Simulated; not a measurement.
Take ZrO$_{2}$ in the fluorite structure (space group Fm-3m, No. 225) as the base.

```yaml
crystal:
  lattice:
    - [0.00000, 2.54466, 2.54466]
    - [2.54466, 0.00000, 2.54466]
    - [2.54466, 2.54466, 0.00000]
  atoms:
    - { symbol: Zr, position: [0.00000, 0.00000, 0.00000] }
    - { symbol: O, position: [0.25000, 0.25000, 0.25000] }
    - { symbol: O, position: [0.75000, 0.75000, 0.75000] }
```

The other end (x = 1) is HfO$_{2}$ in the fluorite structure (space group Fm-3m, No. 225): 10.79 Å³/atom, gap 4.30 eV; this end may not be an ambient phase.

The values are results of r2SCAN, no spin-orbit coupling, not measurements.

Before the change:

| Item | Result |
|---|---|
| Band gap | 3.89 eV |
| Volume per atom | 10.98 Å³ |

The change: Hf replaces 75.0 % of the Zr, ordered in a cell of 12 atoms (starting symmetry Pmmm) and fully relaxed.

Tabulated Pauling electronegativity and covalent radius: Zr 1.33, 1.75 Å; Hf 1.30, 1.75 Å.

Starting cell:

```
CELL_PARAMETERS angstrom
      0.00000    -2.53311    -2.53311
     -5.06621     0.00000     0.00000
      0.00000     5.06621    -5.06621
ATOMIC_POSITIONS crystal
  Hf 0.00000 0.00000 0.00000
  Hf 0.50000 0.50000 0.75000
  Hf 0.00000 0.00000 0.50000
  Zr 0.50000 0.50000 0.25000
  O  0.50000 0.75000 0.00000
  O  0.00000 0.25000 0.75000
  O  0.50000 0.75000 0.50000
  O  0.00000 0.25000 0.25000
  O  0.50000 0.25000 0.00000
  O  0.00000 0.75000 0.75000
  O  0.50000 0.25000 0.50000
  O  0.00000 0.75000 0.25000
```

**Question.** What happens to the band gap and volume per atom?

**Answer.** The band gap increases by 0.05 eV to 3.94 eV; the volume per atom shrinks by 0.149 Å³ to 10.84 Å³.

Each cell is one ordered arrangement of few atoms, which overstates ordering effects compared with a random alloy. Spin-orbit coupling, missing from the scalar runs, can matter with Hf. Stability against distortions was not tested. This is not the structure that ZrO2 has at room temperature and ambient pressure. This is not the structure that HfO2 has at room temperature and ambient pressure.
